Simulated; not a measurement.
CdSiP2 (model structure, started from the chalcopyrite type, I-42d, No. 122, 8 atoms in the cell) was calculated with r²SCAN (PAW).

Settings: plane-wave cutoff 560 eV, 10×10×10 k mesh, Fermi–Dirac smearing 0.01 eV, scalar-relativistic PAW data made under PBE.

Cell (relaxed at this level):

```
CELL_PARAMETERS angstrom
     -2.84710     2.84710     5.24186
      2.84710    -2.84710     5.24186
      2.84710     2.84710    -5.24186
ATOMIC_POSITIONS crystal
  Cd 0.75000 0.25000 0.50000
  Cd 0.00000 0.00000 0.00000
  Si 0.25000 0.75000 0.50000
  Si 0.50000 0.50000 0.00000
  P  0.17116 0.12500 0.54616
  P  0.57884 0.62500 0.45384
  P  0.37500 0.82884 0.95384
  P  0.87500 0.42116 0.04616
```

Predict the band gap and bulk modulus B0.


* **band gap**: 1.60 eV (on the SCF k mesh)
* **bulk modulus B0**: 83.2 GPa

Note: the bulk modulus is −V dP/dV from two relaxed cells at ±2 % in volume; the relaxation could raise the start's symmetry but not lower it, so the cell can be a saddle point.

Spin–orbit coupling is not included.

Computed values are for the static lattice.

A model structure was made by putting elements into a prototype or built by hand; it is no filed structure, need not be a known phase, and can be a saddle point held by its symmetry.
